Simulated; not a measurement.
Si (diamond structure), cut as (100) film, 4 layers, dihydride; geometry relaxed with PBE. The relaxation kept the symmetry of its start, so a lower minimum of less symmetry isn't excluded. The in-plane lattice is held at the bulk value. With PBE the gap on the k-mesh of the run is 2.08 eV. k-points: Γ-centred 7×7×1 mesh; occupations: Fermi-Dirac, 0.020 eV; spin polarisation not allowed. Spin-orbit coupling is left out.

Question: What gap does HSE06 give on the same geometry and mesh?

Answer: 2.78 eV, wider by 0.70 eV.
